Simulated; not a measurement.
**SiC, alloy series**

Base system: SiC in the zinc blende structure (space group F-43m, No. 216; a = 4.356 Å).

The other end (x = 1) is PdC in the zinc blende structure (space group F-43m, No. 216; a hypothetical phase, not in the database extracts checked): 12.83 Å³/atom, gap zero; this end may not be an ambient phase.

Pd replaces a fraction x of Si; each row is one arrangement (x, atoms in the cell, starting space group or random), fully relaxed.

Computed with r2SCAN, spin-orbit coupling left out.

Notes on the quantities. mixing energy: to 0.01 eV only: unlike meshes or grids; against an end that may be hypothetical; deviation of the volume from the linear: Vegard-type) interpolation.

```tsv
change	mixing energy	density	shortest interatomic distance	deviation of the volume from the linear
base	–	3.22 g/cm³	188.6 pm	–
x(Pd) = 0.333, 6 atoms, Imm2	+0.24 eV/atom	4.90 g/cm³	186.5 pm	+0.5 %
x(Pd) = 0.333, 6 atoms, P3m1	+0.09 eV/atom	4.96 g/cm³	184.3 pm	-0.7 %
x(Pd) = 0.5, 8 atoms, Cm	+0.12 eV/atom	5.76 g/cm³	183.3 pm	-1.4 %
x(Pd) = 0.667, 6 atoms, P3m1	+0.05 eV/atom	6.41 g/cm³	187.1 pm	-0.4 %
```

Each cell is one ordered arrangement of few atoms, which overstates ordering effects compared with a random alloy. No phonon test of stability was made. The final runs are not spin-polarised. PdSi2C3 has a high density of states at the Fermi level and may be magnetic at this level.
